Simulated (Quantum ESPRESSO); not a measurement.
**How far to go with the plane-wave cutoff: NiSi₂ (I4mm, 3 atoms in the cell)**

```xyz
3
Lattice="1.9070 -1.9070 2.6969 1.9070 1.9070 2.6969 -1.9070 -1.9070 2.6969" Properties=species:S:1:pos:R:3 pbc="T T T"
Si     0.0000    -1.9070     1.3484
Si     0.0000    -5.7210     4.0453
Ni     0.0354    -0.0354     0.0000
```

Level of theory: PBE, PSlibrary ultrasoft (PBE) pseudopotentials (plane waves; Quantum ESPRESSO).

Base settings: ecutwfc = 50 Ry; ecutrho = 300 Ry; occupations = smearing; smearing = gaussian; degauss = 0.0073499 Ry; potentials = {Si: Si.pbe-n-rrkjus_psl.1.0.0.UPF, Ni: Ni.pbe-n-rrkjus_psl.1.0.0.UPF}; K_POINTS = automatic 4 4 4 0 0 0; conv_thr = 1e-09 Ry; mixing_beta = 0.7.

Moved along: ecutrho.

The second cell is the first with its lattice scaled by 0.98.

The mesh stays at the base's, so the ladder's end is converged at best in this setting alone.

Only quantities that move along the ladder and can be compared are tabulated.

The count of work is k-points × plane waves × bands × iterations; it is no time. 

The starting cell has typed, rounded lattice constants, without a prior relaxation at this level. Its lattice was rescaled by up to half a per cent. One atom was moved a little off its site on purpose. Spin polarisation is off. In the base run, with a pressure of about 5 GPa the cell is away from its equilibrium volume at this level. Without a gap this mesh is coarse (it stands for a supercell whose shortest vector is 15 Å).

```csv
ecutwfc,free energy less the last step's (meV/atom),energy of the compressed cell less the first (meV/atom),pressure (GPa),largest difference of a force vector from the last step's (eV/Å),count of work / last
17.5 Ry,5422.96,-86.68,-249.47,0.268,0.075
20 Ry,2279.77,67.32,-125.26,0.037,0.070
22 Ry,1127.91,70.16,-69.51,0.007,0.088
25 Ry,360.05,65.58,-24.20,0.004,0.086
28 Ry,106.87,45.44,-4.33,0.001,0.11
30 Ry,48.43,50.70,1.87,0.002,0.11
35 Ry,24.93,50.94,5.70,0.001,0.14
40 Ry,21.64,50.91,5.28,0.000,0.17
45 Ry,12.74,50.70,5.09,0.001,0.23
50 Ry,5.46,50.94,5.35,0.001,0.24
55 Ry,2.85,50.80,5.64,0.000,0.31
60 Ry,2.43,50.81,5.74,0.000,0.36
68 Ry,1.98,50.81,5.65,0.000,0.38
75 Ry,1.09,50.82,5.65,0.000,0.49
88 Ry,0.34,50.79,5.73,0.000,0.56
100 Ry,0.29,50.79,5.71,0.000,0.76
120 Ry,0.00,50.78,5.73,0.000,1.0
```

Coarsest ecutwfc that holds the forces within 0.005 eV/Å of the last step, with all finer ones: 25 Ry, at 0.086 of the last step's count of work; the step before is off by 0.007 eV/Å.

Coarsest ecutwfc that holds the energy of the compressed cell less the first within 1 meV/atom of the last step, with all finer ones: 30 Ry, at 0.11 of the last step's count of work; the step before is off by 5.3 meV/atom.

Coarsest ecutwfc that holds the free energy within 5 meV/atom of the last step, with all finer ones: 55 Ry, at 0.31 of the last step's count of work; the step before is off by 5.5 meV/atom.

The energy difference between the two cells stays within 1 meV/atom of the last step's from 30 Ry on, the total only from 88 Ry on: much of the error is common to both cells and cancels.

At the lowest cutoff the pressure lies 255 GPa under the last step's, the usual sign of Pulay stress in an incomplete plane-wave basis.
